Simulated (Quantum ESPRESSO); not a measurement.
Input and output of a self-consistent single point for a (001) slab of Sb (cut from a parent of space group no. 166; 6 atoms in the cell) (Quantum ESPRESSO)

Method: LDA (PZ), PSlibrary ultrasoft (LDA) pseudopotentials (plane waves; Quantum ESPRESSO 7.5).

The input file:

```fortran
&control
   calculation = 'scf'
   prefix = 'Sb'
   outdir = './out'
   pseudo_dir = './'
   tprnfor = .true.
   tstress = .true.
/
&system
   ibrav = 0
   nat = 6
   ntyp = 1
   ecutwfc = 30
   ecutrho = 180
   occupations = 'smearing'
   smearing = 'mp'
   degauss = 0.019992
/
&electrons
   conv_thr = 1.0d-10
   mixing_beta = 0.2
   mixing_mode = 'local-TF'
/
ATOMIC_SPECIES
Sb   121.7600  Sb.pz-n-rrkjus_psl.1.0.0.UPF
CELL_PARAMETERS angstrom
   4.35064652     0.00000000     0.00000000
  -2.17532326     3.76777041     0.00000000
   0.00000000     0.00000000    23.99430000
ATOMIC_POSITIONS bohr
Sb    0.00000000    0.00000000   17.63974397
Sb    4.11076520    2.37335139   13.22808496
Sb    4.11076520    2.37335139   24.87711194
Sb    0.00000000    4.74670279   20.46554361
Sb    0.00000000    4.74670279   32.11457059
Sb    0.00000000    0.00000000   27.70291158
K_POINTS automatic
7 7 1  0 0 0
```

The program printed (abridged):

```
     file Sb.pz-n-rrkjus_psl.1.0.0.UPF: wavefunction(s)  5S renormalized
     Message from routine setup:
     using ibrav=0 with symmetry is DISCOURAGED, use correct ibrav instead
     G-vector sticks info
     --------------------
     sticks:   dense  smooth     PW     G-vecs:    dense   smooth      PW
     Sum         847     559    163               108547    58965    9403

     bravais-lattice index     =            0
     lattice parameter (alat)  =       8.2215  a.u.
     unit-cell volume          =    2654.2567 (a.u.)^3
     number of atoms/cell      =            6
     number of atomic types    =            1
     number of electrons       =        30.00
     number of Kohn-Sham states=           19
     kinetic-energy cutoff     =      30.0000  Ry
     charge density cutoff     =     180.0000  Ry
     scf convergence threshold =      1.0E-10
     mixing beta               =       0.2000
     number of iterations used =            8  local-TF  mixing
     Exchange-correlation= LDA
                           (   1   1   0   0   0   0   0)

     crystal axes: (cart. coord. in units of alat)
               a(1) = (   1.000000   0.000000   0.000000 )
               a(2) = (  -0.500000   0.866025   0.000000 )
               a(3) = (   0.000000   0.000000   5.515111 )

     reciprocal axes: (cart. coord. in units 2 pi/alat)
               b(1) = (  1.000000  0.577350 -0.000000 )
               b(2) = (  0.000000  1.154701  0.000000 )
               b(3) = (  0.000000 -0.000000  0.181320 )

     ./Sb.pz-n-rrkjus_psl.1.0.0.UPF
     Pseudo is Ultrasoft + core correction, Zval =  5.0
     Using radial grid of 1243 points,  6 beta functions with:
     Q(r) pseudized with 0 coefficients

     atomic species   valence    mass     pseudopotential
     Sb                5.00   121.76000     Sb( 1.00)

     12 Sym. Ops., with inversion, found

   Cartesian axes

     site n.     atom                  positions (alat units)
         1        Sb     tau(   1) = (   0.0000000   0.0000000   2.1455548  )
         2        Sb     tau(   2) = (   0.5000000   0.2886751   1.6089565  )
         3        Sb     tau(   3) = (   0.5000000   0.2886751   3.0258493  )
         4        Sb     tau(   4) = (   0.0000000   0.5773503   2.4892621  )
         5        Sb     tau(   5) = (   0.0000000   0.5773503   3.9061548  )
         6        Sb     tau(   6) = (   0.0000000   0.0000000   3.3695566  )

     number of k points=     8  Methfessel-Paxton smearing, width (Ry)=  0.0200
                       cart. coord. in units 2pi/alat
        k(    1) = (   0.0000000   0.0000000   0.0000000), wk =   0.0408163
        k(    2) = (   0.0000000   0.1649572   0.0000000), wk =   0.2448980
        k(    3) = (   0.0000000   0.3299144   0.0000000), wk =   0.2448980
   [... 5 lines left out ...]

     Dense  grid:   108547 G-vectors     FFT dimensions: (  36,  36, 200)

     Smooth grid:    58965 G-vectors     FFT dimensions: (  30,  30, 160)

     Initial potential from superposition of free atoms

     starting charge      29.9969, renormalised to      30.0000

     negative rho (up, down):  1.752E-04 0.000E+00

     Self-consistent Calculation

     iteration #  1     ecut=    30.00 Ry     beta= 0.20
     Davidson diagonalization with overlap
     ethr =  1.00E-02,  avg # of iterations =  2.0

     Threshold (ethr) on eigenvalues was too large:
     Diagonalizing with lowered threshold

     Davidson diagonalization with overlap
     ethr =  6.53E-05,  avg # of iterations =  6.2

     negative rho (up, down):  1.055E-04 0.000E+00

     total energy              =    -119.78641836 Ry
     estimated scf accuracy    <       0.02178893 Ry

     iteration #  2     ecut=    30.00 Ry     beta= 0.20
     Davidson diagonalization with overlap
     ethr =  7.26E-05,  avg # of iterations =  1.0

     negative rho (up, down):  2.389E-06 0.000E+00

     total energy              =    -119.78204347 Ry
     estimated scf accuracy    <       0.01620569 Ry

     iteration #  3     ecut=    30.00 Ry     beta= 0.20
     Davidson diagonalization with overlap
     ethr =  5.40E-05,  avg # of iterations =  1.1

     negative rho (up, down):  1.790E-06 0.000E+00

     total energy              =    -119.78303680 Ry
     estimated scf accuracy    <       0.00070888 Ry

   [... 15 blocks of this kind left out ...]

     iteration # 19     ecut=    30.00 Ry     beta= 0.20
     Davidson diagonalization with overlap
     ethr =  4.26E-12,  avg # of iterations =  2.0

     negative rho (up, down):  1.330E-04 0.000E+00

     total energy              =    -119.78322059 Ry
     estimated scf accuracy    <          2.0E-10 Ry

     iteration # 20     ecut=    30.00 Ry     beta= 0.20
     Davidson diagonalization with overlap
     ethr =  6.71E-13,  avg # of iterations =  3.1

     negative rho (up, down):  1.327E-04 0.000E+00

     End of self-consistent calculation

          k = 0.0000 0.0000 0.0000 (  7333 PWs)   bands (ev):

   -11.9643 -11.3650  -9.1743  -8.8074  -7.0425  -5.5585  -1.4683  -1.3206
    -1.3206  -1.1229  -1.1229  -0.9680  -0.4763   0.6055   0.6055   0.9819
     0.9819   1.4158   1.5763

          k = 0.0000 0.1650 0.0000 (  7341 PWs)   bands (ev):

   -11.7712 -11.1826  -9.0502  -8.7032  -7.0946  -5.9354  -2.7192  -2.1968
    -1.8350  -1.4039  -1.3464  -0.7298  -0.3075   0.1705   0.6193   0.6700
     0.9698   1.1358   1.7752

   [... 6 blocks of this kind left out ...]

     the Fermi energy is     0.1095 ev

!    total energy              =    -119.78322059 Ry
     estimated scf accuracy    <          3.9E-11 Ry
     smearing contrib. (-TS)   =      -0.00014268 Ry
     internal energy E=F+TS    =    -119.78307791 Ry

     The total energy is F=E-TS. E is the sum of the following terms:
     one-electron contribution =    -361.46503130 Ry
     hartree contribution      =     188.26852597 Ry
     xc contribution           =     -73.00878998 Ry
     ewald contribution        =     126.42221739 Ry

     convergence has been achieved in  20 iterations

     negative rho (up, down):  1.327E-04 0.000E+00

     Forces acting on atoms (cartesian axes, Ry/au):

     atom    1 type  1   force =     0.00000000    0.00000000   -0.05463455
     atom    2 type  1   force =     0.00000000   -0.00000000    0.04291984
     atom    3 type  1   force =     0.00000000    0.00000000   -0.03680622
     atom    4 type  1   force =     0.00000000   -0.00000000    0.03680622
     atom    5 type  1   force =     0.00000000    0.00000000   -0.04291984
     atom    6 type  1   force =    -0.00000000    0.00000000    0.05463455

     Total force =     0.111191     Total SCF correction =     0.000009

     negative rho (up, down):  1.327E-04 0.000E+00
          total   stress  (Ry/bohr**3)                   (kbar)     P=      -32.29
  -0.00024907  -0.00000000   0.00000000          -36.64       -0.00        0.00
  -0.00000000  -0.00024907  -0.00000000           -0.00      -36.64       -0.00
   0.00000000  -0.00000000  -0.00016029            0.00       -0.00      -23.58

   JOB DONE.
```

The run converged in 20 iterations.

The starting cell comes from a database of computed structures (which also holds hypothetical and non-ambient phases and stackings), without a prior relaxation at this level. The slab is cut from that crystal, and its faces are unrelaxed. The cut runs through the covalently bonded bilayers, not between them where antimony cleaves, so each face ends in half a bilayer whose atoms have lost their short bonds. Its lattice was rescaled in the plane by a random factor within 2.5 % of one. Forces in this geometry exceed 1 eV/Å.

Cost on one core of a shared machine: roughly 3 min.
